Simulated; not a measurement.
A structure of (Si,Ge,Sn) alloy cell Sn3Ge2Si3 (diamond start) off equilibrium:

```
CELL_PARAMETERS angstrom
     -0.09508     5.90516     5.97343
      5.81904     0.03255     5.84565
      5.99811     5.95687    -0.14671
ATOMIC_POSITIONS crystal
  Si 0.01218 0.99672 0.99202
  Sn 0.01507 0.02031 0.47604
  Si 0.00565 0.48969 0.02058
  Si 0.01970 0.48652 0.47748
  Ge 0.46869 0.99314 0.05124
  Sn 0.47625 0.02055 0.47777
  Ge 0.47137 0.49670 0.02780
  Sn 0.51245 0.52134 0.45244
  Si 0.11935 0.13531 0.10442
  Si 0.10530 0.13848 0.64752
  Si 0.11282 0.62828 0.13298
  Sn 0.10993 0.60469 0.64896
  Ge 0.65363 0.12830 0.09720
  Sn 0.61255 0.10366 0.67256
  Ge 0.65631 0.63186 0.07376
  Sn 0.64875 0.60445 0.64723
```

All values below come from PBE (plane waves to 420 eV, PAW). Spin–orbit coupling is left out. Its k-point mesh 4×4×4, Fermi–Dirac width 0.01 eV.

What forces act on the atoms (eV/Å, in the order given), and what is the pressure?


```json
[
 {"atom": "Si1", "Fx": "0.096", "Fy": "-0.109", "Fz": "0.010"},
 {"atom": "Sn2", "Fx": "0.359", "Fy": "0.035", "Fz": "-0.625"},
 {"atom": "Si3", "Fx": "-0.258", "Fy": "-0.190", "Fz": "0.161"},
 {"atom": "Si4", "Fx": "0.488", "Fy": "0.247", "Fz": "-0.306"},
 {"atom": "Ge5", "Fx": "-0.470", "Fy": "-0.081", "Fz": "0.703"},
 {"atom": "Sn6", "Fx": "0.068", "Fy": "0.564", "Fz": "0.205"},
 {"atom": "Ge7", "Fx": "-0.541", "Fy": "0.030", "Fz": "0.564"},
 {"atom": "Sn8", "Fx": "0.166", "Fy": "0.462", "Fz": "-0.274"},
 {"atom": "Si9", "Fx": "0.258", "Fy": "0.190", "Fz": "-0.161"},
 {"atom": "Si10", "Fx": "-0.488", "Fy": "-0.247", "Fz": "0.306"},
 {"atom": "Si11", "Fx": "-0.096", "Fy": "0.109", "Fz": "-0.010"},
 {"atom": "Sn12", "Fx": "-0.359", "Fy": "-0.035", "Fz": "0.625"},
 {"atom": "Ge13", "Fx": "0.541", "Fy": "-0.030", "Fz": "-0.564"},
 {"atom": "Sn14", "Fx": "-0.166", "Fy": "-0.462", "Fz": "0.274"},
 {"atom": "Ge15", "Fx": "0.470", "Fy": "0.081", "Fz": "-0.703"},
 {"atom": "Sn16", "Fx": "-0.068", "Fy": "-0.564", "Fz": "-0.205"}
]
```

Pressure: 0.25 GPa.
